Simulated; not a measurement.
Starting structure for Al on the 1x1 (100) surface of monoclinic ZrO2 (cut with top plane 2 O), one in a 1x1 cell, started at the site 'bridge O-O (span 5.4 Å)'.

Host crystal: monoclinic ZrO2, with a band gap (PBE, scalar-relativistic without spin-orbit coupling).

```xyz
25
Lattice="5.2418 0.0000 0.0000 0.0000 5.3788 0.0000 0.0000 0.0000 29.0000" Properties=species:S:1:pos:R:3 pbc="T T T"
O      1.0287     4.6930     9.7952
O      1.5922     2.0036     9.7952
Zr     0.3851     0.8845    10.8571
Zr     2.2357     3.5739    10.8571
O      3.8845     4.8514    11.6201
O      3.9781     2.1620    11.6201
O      1.2717     2.3532    12.3069
O      1.3492     5.0426    12.3069
Zr     2.9062     0.9371    13.0821
Zr     4.9565     3.6265    13.0821
O      3.4997     2.6974    14.1411
O      4.3629     5.3869    14.1411
O      0.8788     3.6274    14.8589
O      1.7420     0.9380    14.8589
Zr     0.2853     0.0089    15.9179
Zr     2.3356     2.6983    15.9179
O      3.8926     3.9717    16.6931
O      3.9701     1.2823    16.6931
O      1.2636     1.4734    17.3799
O      1.3573     4.1628    17.3799
Zr     3.0060     0.0615    18.1429
Zr     4.8566     2.7509    18.1429
O      3.6495     1.6319    19.2048
O      4.2131     4.3213    19.2048
Al     1.3104     0.2872    20.6648
```

Level of theory: PBE (plane waves to 420 eV, PAW).

Model: 25-atom slab, 9.4 Å thick at the start under the adsorbate (thin: gaps and levels are the slab's own), 4x4x1 mesh, Fermi-Dirac 0.01 eV, dipole correction, 12 atoms held, the rest relaxed; no symmetry held; spin-polarised, no spin-orbit, no U, no dispersion correction. Held atoms (counted from 1): 1, 2, 3, 4, 5, 6, 7, 8, 9, 10, 11, 12.

Question: Which atoms move most when this structure relaxes, how far, and what energy is gained?

Answer: the energy falls by 1.82 eV. The run ends with a moment of 0.0 μB a cell. At the end it is bonded to 2 O + 4 Zr. In PBE it is, or lies within 0.03 eV of, the lowest of the starts that converged. Moves over a fifth of the largest (Å, atoms counted from 1):

| atom | Δx | Δy | Δz |
|---|---|---|---|
| Al25 | -1.14 | -0.28 | -0.69 |
| O23 | 0.57 | -0.37 | 0.16 |

Path of the relaxation:

```tsv
step	E − E_final (eV)	largest force component (eV/Å)
1	1.821	0.848
3	1.467	0.756
5	0.916	1.081
7	0.396	0.886
9	0.175	1.200
12	0.016	0.263
14	0.004	0.163
16	0.000	0.022
```
